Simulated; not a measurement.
**BaF2 (Pnma, No. 62, 12 atoms in the cell; start mp-555585; a measured phase of this formula has another space group): band gap by level of theory**

No measured value is used here.

```tsv
level (code)	value (eV)	cell (Å³/atom)
LDA	(withheld)	16.57
PBEsol+SOC	7.02 (direct)	17.46
r²SCAN+SOC	7.80 (direct)	17.46
r²SCAN+rVV10	(withheld)	17.53
dielectric-dependent PBEsol hybrid	11.36	17.46
HSE06+SOC	9.16 (direct)	17.46
PBE0	9.97	17.46
```

**Question.** Complete the blanks.

**Answer.** 
- LDA, value (eV): 7.04
- r²SCAN+rVV10, value (eV): 7.72

Computed values are for a static lattice. Levels without +SOC have no spin–orbit coupling; where heavier elements are present it shifts gaps, mostly down, and can invert bands.  PBEsol+SOC, r²SCAN+SOC: the gap is read on the k mesh or supercell of the run alone and can be too large. Values are at the PBEsol cell; LDA at the level's own relaxed cell; r²SCAN+rVV10 at the level's own equilibrium cell. Cutoffs and k meshes differ between the levels. The program's density-functional and Hartree–Fock values are scalar-relativistic unless marked +SOC, with PAW data made under PBE.

A start named mp-… is a Materials Project structure, which need not be a measured phase.
